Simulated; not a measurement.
An ideal cubic perovskite cell is held by its symmetry; such compounds can tilt or shift off centre at room temperature. Cells marked so need not be the phases stable at ambient conditions, and some may be hypothetical.

The gap is the functional's own. No spin-orbit coupling. Mid-gap values are interpolated on the energy grid.

A. K4BeP2 (R-3m, not sure to be the ambient phase, 7 atoms a cell, 32.2 Å³ an atom), along the normal of (101)
B. AlBiO₃ (Pm-3m, cubic perovskite, not sure to be the ambient phase, 5 atoms a cell, 10.7 Å³ an atom, -2 GPa at this level), along the normal of (001)
C. Cs3H5Pd (P4/mbm, not sure to be the ambient phase, 18 atoms a cell, 23.4 Å³ an atom), along the normal of (100)
D. TlBiTe₂ (R-3m, not sure to be the ambient phase, 4 atoms a cell, 34.3 Å³ an atom), along the normal of (110)

Q: Put the candidates in order of mid-gap decay constant of the slowest evanescent state, lowest first, for PBEsol.

A: D (0.05 1/Å), B (0.13 1/Å), A (0.18 1/Å), C (0.29 1/Å)
